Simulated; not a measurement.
Consider a periodic stack without vacuum, hcp Ti (0 0 1) on alpha Ga2O3 (0 0 1) (film strained to the substrate, started from cuts of the bulks and a machine-learned relaxation): substrate slab Ga12O18, film Ti12, surface cells [[1, 0], [0, 1]] and [[1, 2], [-2, -1]], film strained by -0.6 and -0.6 %, outermost planes Ga/Ga and Ti/Ti as cut, which need not be the usual terminations and can put a slab off its formula. Its start:

```
CELL_PARAMETERS angstrom
      5.05783     0.00000     0.05497
     -2.52892     4.38021    -0.06472
      0.08724    -0.60734    24.12556
ATOMIC_POSITIONS crystal
  Ga 0.07286 0.00769 0.22712
  Ga 0.73937 0.31453 0.12920
  Ga 0.40256 0.66701 0.20042
  Ga 0.73975 0.35503 0.29492
  O  0.75844 0.98667 0.16412
  O  0.38024 0.30167 0.16722
  O  0.71069 0.68191 0.26022
  O  0.40578 0.98175 0.26026
  O  0.09997 0.37690 0.25993
  O  0.07219 0.68692 0.16290
  Ga 0.74821 0.38343 0.41403
  Ga 0.40815 0.69528 0.31956
  Ga 0.07801 0.04386 0.38866
  Ga 0.42353 0.73969 0.48255
  O  0.43908 0.36928 0.35477
  O  0.04781 0.67322 0.35517
  O  0.38772 0.06509 0.45104
  O  0.07787 0.36615 0.45176
  O  0.77759 0.74995 0.44951
  O  0.74276 0.06625 0.35535
  Ga 0.44390 0.71410 0.96678
  Ga 0.07375 0.06040 0.50683
  Ga 0.44199 0.16906 0.69062
  Ga 0.07992 0.00119 0.11050
  O  0.01994 0.76492 0.56471
  O  0.66577 0.99477 0.54922
  O  0.02603 0.30172 0.06718
  O  0.86399 0.72687 0.04879
  O  0.45220 0.13109 0.06499
  O  0.28409 0.37184 0.56516
  Ti 0.10534 0.51900 0.70500
  Ti 0.33103 0.73715 0.59991
  Ti 0.96549 0.06472 0.61516
  Ti 0.12395 0.04624 0.79273
  Ti 0.43874 0.70746 0.81575
  Ti 0.73441 0.81819 0.71088
  Ti 0.76663 0.36507 0.79500
  Ti 0.85451 0.12327 0.89821
  Ti 0.44692 0.30471 0.89533
  Ti 0.78333 0.36302 0.00989
  Ti 0.03572 0.71288 0.89825
  Ti 0.13488 0.07516 0.00167
```

The start was prepared with a machine-learned potential, and the result is one local minimum, with the in-plane cell held and forces under 0.04 eV/Å; the film can end far from its bulk form.

Computed with PBE (plane waves to 420 eV, PAW). Scalar-relativistic, without spin–orbit coupling; the runs are not spin-polarised; PBE gaps are too small against experiment. Its k-point mesh 6×6×1, Fermi–Dirac width 0.05 eV.

**Question.** Predict the relaxed period of the stack, the gaps between the outermost planes of the two sides, and the Ga–Ti and O–Ti contacts across the interfaces.

**Answer.** The period is 23.86 Å. The gaps between the outermost planes at the two interfaces is -2.35 and -0.46 Å (negative because the two sides overlap: at each interface a Ga atom sits among the Ti atoms, as it already does in the start), the Ga–Ti contacts across the interfaces within 1.22 times the sum of covalent radii comes out as 24, mean 2.84 Å and the O–Ti contacts across the interfaces within 1.22 times the sum of covalent radii comes out as 12, mean 2.05 Å.
